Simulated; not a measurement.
By hand: energy of one form of B2O3 over another

Consider the energy of one form of B2O3 over another. The value is E(A) − E(B), in meV per atom.

A: B2O3 (P-6), 20 atoms in the cell; this is a structure built by hand that this text hasn't matched to a measured one.
```
CELL_PARAMETERS angstrom
      0.00000     0.00000     6.13992
      6.65528     0.00000     0.00000
     -3.32764     5.76364     0.00000
ATOMIC_POSITIONS crystal
  O  0.00000 0.66838 0.54050
  B  0.00000 0.49600 0.59719
  O  0.00000 0.56733 0.83104
  B  0.00000 0.66667 0.33333
  O  0.00000 0.45950 0.12788
  B  0.00000 0.40281 0.89882
  O  0.00000 0.16896 0.73630
  O  0.00000 0.87212 0.33162
  B  0.00000 0.10118 0.50400
  O  0.00000 0.26370 0.43267
  O  0.50000 0.00114 0.20679
  B  0.50000 0.82982 0.26197
  O  0.50000 0.90084 0.49689
  B  0.50000 0.00000 0.00000
  O  0.50000 0.79321 0.79435
  B  0.50000 0.73803 0.56785
  O  0.50000 0.50311 0.40394
  O  0.50000 0.20565 0.99886
  B  0.50000 0.43215 0.17018
  O  0.50000 0.59606 0.09916
```

B: B2O3 (P-62c), 10 atoms in the cell; this is a structure built by hand that this text hasn't matched to a measured one.
```
CELL_PARAMETERS angstrom
      4.38771     0.00000     0.00000
     -2.19385     3.79987     0.00000
      0.00000     0.00000     6.66831
ATOMIC_POSITIONS crystal
  O  0.95438 0.28758 0.25000
  B  0.66667 0.33333 0.25000
  B  0.00000 0.00000 0.25000
  O  0.71242 0.66680 0.25000
  O  0.33320 0.04562 0.25000
  O  0.28758 0.95438 0.75000
  B  0.00000 0.00000 0.75000
  B  0.33333 0.66667 0.75000
  O  0.04562 0.33320 0.75000
  O  0.66680 0.71242 0.75000
```

Setting: static, neutral cells (PAW) whose structures rest at the PBE+D3(BJ) level. The program runs with its default PAW set. Larger cells are relaxed from a start prepared with the learned potential CHGNet, on a coarser mesh till forces fall under 0.03 eV/Å, which some starts already meet.

Total energies of the cells in eV, at zero smearing width. They compare only within one column; the weights balance every element.

```
cell             atoms  weight   PBE+D3(BJ)
---------------  -----  ------  -----------
A: B2O3 (P-6)       20      +1  -8075.98545
B: B2O3 (P-62c)     10      −2  -4037.77896
```

PBE+D3(BJ): (-8075.98545) − 2 × (-4037.77896) = -0.428 eV; dividing by 20 atoms gives -21 meV/atom.

What follows from the PBE+D3(BJ) value: Against the thermal energy at 300 K, k_BT = 25.9 meV, the difference of 21.4 meV per atom is 0.83 k_BT. To turn the order at 1000 K, where k_BT = 86.2 meV, the higher one would need 0.25 k_B per atom more entropy.
